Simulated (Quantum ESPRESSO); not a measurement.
Input and output of a self-consistent single point for fcc Pt with every second close-packed plane missing (1 atom in the cell) (Quantum ESPRESSO).

Level of theory: PBEsol, PSlibrary PAW (PBE) pseudopotentials (plane waves; Quantum ESPRESSO).

The change in words: 2 x 1 x 1 supercell, one of its two Pt atoms taken out, which empties every second close-packed plane, nothing relaxed; K_POINTS: automatic 14 14 14 0 0 0 → automatic 7 14 14 0 0 0. Reference geometry:
```xyz
1
Lattice="-1.9541 0.0000 1.9541 0.0000 1.9541 1.9541 -1.9541 1.9541 0.0000" Properties=species:S:1:pos:R:3 pbc="T T T"
Pt     0.0000     0.0000     0.0000
```

Reference input (self-consistent single point, DFT, PBEsol, plane waves, PSlibrary PAW (PBE) pseudopotentials): ecutwfc = 45 Ry; ecutrho = 450 Ry; occupations = smearing; smearing = gaussian; degauss = 0.0073499 Ry; input_dft = pbesol; potentials = {Pt: Pt.pbe-n-kjpaw_psl.1.0.0.UPF}; K_POINTS = automatic 14 14 14 0 0 0; conv_thr = 1e-10 Ry; mixing_beta = 0.7. This run's input differs from it in these lines:

```diff
@@ -10,4 +10,3 @@
 &system
- ibrav = 2
- celldm(1) = 7.3855032293
+ ibrav = 0
  nat = 1
@@ -28,5 +27,9 @@
 ATOMIC_POSITIONS crystal
-Pt    0.0000000000    0.0000000000    0.0000000000
+Pt    0.5000000000    0.0000000000    0.0000000000
 K_POINTS automatic
-14 14 14  0 0 0
+7 14 14  0 0 0
+CELL_PARAMETERS angstrom
+   0.0000000000     3.9082400000     3.9082400000
+   1.9541200000     0.0000000000     1.9541200000
+   1.9541200000     1.9541200000     0.0000000000
```

Output, abridged:

```
     Self-consistent Calculation

     iteration #  1     ecut=    45.00 Ry     beta= 0.70

---- Real-time Memory Report at c_bands before calling an iterative solver
           148 MiB given to the printing process from OS
            47 MiB allocation reported by mallinfo(arena+hblkhd)
------------------

     total energy              =    -737.00954566 Ry
     estimated scf accuracy    <       0.10733762 Ry

     iteration #  2     ecut=    45.00 Ry     beta= 0.70

---- Real-time Memory Report at c_bands before calling an iterative solver
           175 MiB given to the printing process from OS
   [... lines left out ...]

---- Real-time Memory Report at c_bands before calling an iterative solver
           176 MiB given to the printing process from OS
            62 MiB allocation reported by mallinfo(arena+hblkhd)
------------------

     total energy              =    -737.05861485 Ry
     estimated scf accuracy    <          8.3E-10 Ry

     iteration #  9     ecut=    45.00 Ry     beta= 0.70

---- Real-time Memory Report at c_bands before calling an iterative solver
           177 MiB given to the printing process from OS
            62 MiB allocation reported by mallinfo(arena+hblkhd)
------------------
     End of self-consistent calculation

     the Fermi energy is     5.1076 ev

!    total energy              =    -737.05861485 Ry
     estimated scf accuracy    <          9.7E-11 Ry
     smearing contrib. (-TS)   =      -0.00065560 Ry
     internal energy E=F+TS    =    -737.05795925 Ry

      -> PAW hartree energy AE =      48.37593210 Ry
      -> PAW hartree energy PS =     -48.33379526 Ry
      -> PAW xc energy AE      =    -697.95540457 Ry
      -> PAW xc energy PS      =      23.20277296 Ry
      -> total E_H with PAW    =      15.03624918 Ry
      -> total E_XC with PAW   =    -698.21662237 Ry

     convergence has been achieved in   9 iterations

     Forces acting on atoms (cartesian axes, Ry/au):

     atom    1 type  1   force =     0.00000000    0.00000000    0.00000000

     Total force =     0.000000     Total SCF correction =     0.000000

          total   stress  (Ry/bohr**3)                   (kbar)     P=     -170.35
   [... lines left out ...]

   JOB DONE.
```

The run converged in 9 iterations. Against the reference run the free energy rises by 1.39 eV/atom. This is the cost of splitting the crystal into separate, widely spaced atomic planes, not the formation energy of an isolated vacancy, which needs a far larger supercell.

The starting cell has typed, rounded lattice constants, without a prior relaxation at this level. Its lattice was rescaled by up to half a per cent. Spin polarisation is off.

Cost on one core of a shared machine: roughly 40 s.
